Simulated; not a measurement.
Defect migration in zinc-blende BAs: interstitial As, charge state +1. These are PBE, PAW (plane waves to 420 eV) values and carry that method's errors.

Settings: 64 host sites, the relaxed PBE lattice, one k-point at (0.250, 0.250, 0.250), smearing 0.01 eV, spin-restricted, no image-charge correction. No zero-point or tunnelling terms. The charge state is imposed; whether it is stable for some Fermi level was not computed. Sites that were not tried may lie lower.

Barriers: single points on a 2×2×2 k-point mesh shifted by half a step at the bands' geometries (they differ from the bands' own by up to 0.15 eV, and are uncertain by about as much).

The step: several atoms move together, As the farthest; the atom moves 1.33 Å along (0.18, 0.19, 0.10) of the unit cell; the moving atom starts with neighbours As at 2.27, As at 2.38; B at 1.88 Å and ends with As at 2.24; B at 1.97, B at 2.28, B at 2.30 Å.

What is the computed migration barrier of this step (PBE, PAW)?

0.56 eV forward and 0.45 eV backward. At the saddle the moving atom has neighbours As at 2.21; B at 1.89, B at 2.31 Å. The program found a first-order saddle point.
